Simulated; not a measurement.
Take Eu in the bcc (W type) structure (space group Im-3m, No. 229; a = 4.384 Å; ferromagnetic) as the base.

(Cell as relaxed with PBE.)

Levels (PAW): PBE (420 eV, without spin-orbit coupling); r2SCAN (500 eV, no SOC).

Each level relaxes its own structure.

| quantity | PBE | r2SCAN |
|---|---|---|
| volume per atom | 42.13 Å³ | ? |
| lattice parameter a | 4.384 Å | ? |
| band gap | zero | ? |
| magnetic state | ferromagnetic | ? |
| largest site moment | 7.01 μB | ? |

Problem. Predict the r2SCAN column.

Solution. 
- volume per atom, r2SCAN: 43.98 Å³
- lattice parameter a, r2SCAN: 4.447 Å
- band gap, r2SCAN: zero
- magnetic state, r2SCAN: ferromagnetic
- largest site moment, r2SCAN: 7.32 μB

PBE's volume per atom lies 1.85 Å³ below r2SCAN's (4.2 %); PBE's lattice parameter a lies 0.063 Å below r2SCAN's (1.4 %); PBE's largest site moment lies 0.302 μB below r2SCAN's; the two agree on the band gap and magnetic state. Neither level is exact; r2SCAN is the comparison here, not a measurement.

The magnetic state is the one reached from the starting moments; the real material's order can differ, and small cells can't hold many antiferromagnetic ones. The state of the 4f shell was not checked for lower solutions. No phonon test of stability was made.
